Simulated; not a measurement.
YN: tensor shear ε_xy = +1.43 %

The reference is YN in the rock salt structure (space group Fm-3m, No. 225; a = 4.906 Å). Axes: x, y, z lie along the cube axes.

It is then changed as follows: tensor shear ε_xy = +1.43 % (engineering shear γ = 0.0286); the atoms relax in the strained cell.

All numbers come from PBE, no spin-orbit coupling. Γ-centred 12×12×12 mesh, Fermi–Dirac width 0.05 eV.

```tsv
quantity	base	changed	shift
space group	Fm-3m (No. 225)	Immm (No. 71)	–
shortest interatomic distance	4.635 bohr	4.635 bohr	0.000 bohr
energy relative to the base (free energy F)	0 meV/atom	+4.7 meV/atom	+4.7 meV/atom
band gap	0.21 eV	0.14 eV	-0.07 eV
gap character	–	indirect, Γ → X	–
smallest direct gap	0.61 eV	0.52 eV	-0.09 eV
valence-band top at Γ (three highest levels, from the VBM)	0.00, 0.00, 0.00 eV	0.00, -0.07, -0.12 eV	–
valley order (the lowest conduction-band minima on the path, energy above the VBM, named in the base's zone)	X along ⟨100⟩ 0.21 eV	X along [001] 0.14 eV; X along [100] 0.14 eV	–
stress (xx, yy, zz, yz, xz, xy; compression positive)	–	(0.05, 0.05, -0.07, 0.00, 0.00, -3.55) GPa	–
```

Final structure:

```yaml
crystal:
  lattice:
    - [0.03508, 2.45292, 2.45292]
    - [2.45292, 0.03508, 2.45292]
    - [2.48800, 2.48800, 0.00000]
  atoms:
    - { symbol: Y, position: [0.00000, 0.00000, 0.00000] }
    - { symbol: N, position: [0.50000, 0.50000, 0.50000] }
```

Stability against distortions was not tested. The zero or small gap of YN can change with the level of theory. k-point labels follow each cell's own Brillouin zone.
